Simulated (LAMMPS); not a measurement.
System: a symmetric tilt boundary about [1-10] in Al (fcc), boundary plane (332).

Computed with classical MD, pair style eam, file Al_jnp.eam; code LAMMPS.

Σ11, energy 0.48 J/m² at 0 K; heated in steps, 60 ps sampled at each, free outer surfaces; steps at which the grains lost their order are left out.

| T (K) | disordered width (Å) | disordered share in the grains |
|---|---|---|
| 466 | 0.0 | 0.00 |
| 653 | 0.1 | 0.00 |
| 746 | 0.1 | 0.00 |
| 840 | [?] | 0.00 |
| 905 | [?] | 0.00 |

**Question.** Fill in the missing entries.

**Answer.** 
- 905, disordered width (Å): 0.3
- 840, disordered width (Å): 0.2
